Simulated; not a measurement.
Several settings converged on a (111) slab of Rb2S (cut from a parent of space group no. 225; 6 atoms in the cell)

```
CELL_PARAMETERS angstrom
      5.51589     0.00000     0.00000
      2.75795     4.77690     0.00000
      0.00000     0.00000    20.75562
ATOMIC_POSITIONS crystal
  Rb 0.66667 0.66667 0.44576
  Rb 0.00000 0.00000 0.33726
  Rb 0.00000 0.00000 0.66274
  Rb 0.33333 0.33333 0.55425
  S  0.33333 0.33333 0.39151
  S  0.66667 0.66667 0.60850
```

Base method: LDA (PW92), default PAW files made with PBE (plane waves).

Base settings: basis.ecutwfc = 420 eV; kpoints.mp_grid.grid = 5 5 1; hamiltonian.xc = lda; hamiltonian.pseudopotentials = {kind: paw} (the program's default PAW files); scf.occupations.method = fermi_dirac; scf.occupations.width = 0.05 eV.

The count of work is k-points × plane waves × bands × iterations; it is no time. 

**The k-point mesh**

Only quantities that move along the ladder and can be compared are tabulated.

```csv
kpoints.mp_grid.grid,free energy less the last step's (meV/atom),largest difference of a force vector from the last step's (eV/Å),count of work / last
2 2 1,16.79,0.019,0.095
3 3 1,0.69,0.003,0.14
4 4 1,0.08,0.000,0.19
5 5 1,0.01,0.000,0.24
6 6 1,0.00,0.000,0.33
7 7 1,0.00,0.000,0.38
8 8 1,0.00,0.000,0.48
10 10 1,0.00,0.000,0.67
11 11 1,0.00,0.000,0.76
13 13 1,0.00,0.000,1.0
```

Coarsest kpoints.mp_grid.grid that holds the forces within 0.01 eV/Å of the last step, with all finer ones: 3 3 1, at 0.14 of the last step's count of work; the step before is off by 0.019 eV/Å.

Coarsest kpoints.mp_grid.grid that holds the free energy within 0.5 meV/atom of the last step, with all finer ones: 4 4 1, at 0.19 of the last step's count of work; the step before is off by 0.69 meV/atom.

**The depth of the slab**

On the (111) slab of Rb2S (cut from a parent of space group no. 225; 3 atoms in the cell), and deeper slabs.

The mesh stays at the base's, so the ladder's end is converged at best in this setting alone.

Only quantities that move along the ladder and can be compared are tabulated.

| atoms | gap on the mesh (eV) | count of work / last |
|---|---|---|
| 3 | 1.650 | 0.065 |
| 6 | 1.678 | 0.16 |
| 9 | 1.686 | 0.28 |
| 12 | 1.695 | 0.51 |
| 15 | 1.699 | 0.74 |
| 18 | 1.700 | 1.0 |

Smallest size that holds the gap on the mesh within 0.02 eV of the last step, with all finer ones: 9, at 0.28 of the last step's count of work; the step before is off by 0.022 eV.

On the base run: the starting cell comes from a database of computed structures (which also holds hypothetical and non-ambient phases and stackings), without a prior relaxation at this level. The slab is cut from that crystal, and its faces are unrelaxed. Its lattice was rescaled by up to half a per cent. Spin polarisation is off, though cut faces can carry moments; a gap of a slab can lie between surface states.

Keys are those of the program.
